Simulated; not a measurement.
Here is the system:

```
CELL_PARAMETERS angstrom
      3.94989     0.00000     0.00000
      0.00000     3.94989     0.00000
      0.00000     0.00000     3.94989
ATOMIC_POSITIONS crystal
  Nb 0.00000 0.00000 0.00000
  Ag 0.50000 0.50000 0.50000
  O  0.50000 0.00000 0.00000
  O  0.00000 0.50000 0.00000
  O  0.00000 0.00000 0.50000
```

Computed with PBEsol, rigid bands (plane waves, PAW, scalar-relativistic). Cell: cell and atoms relaxed with PBEsol.

### Question
Predict the electron conductivity mass (n e² τ/σ) at 300 K and light doping, by direction if it differs.

### Answer
0.40 mₑ.

### Question
And the band gap?

### Answer
1.40 eV at this level; semilocal functionals usually fall short of the measured gap.

Rigid bands, one relaxation time for all states, no polarons. Spin-orbit coupling is left out; it would split the Nb 4d states at the bottom of the conduction band and so change the electron mass.

The crystal is AgNbO3 as the ideal cubic perovskite (Pm-3m), its high-temperature phase, held here by symmetry. At room temperature the real material is orthorhombic, with tilted octahedra, so its gap and masses differ; the 300 K above sets only the carriers' distribution.
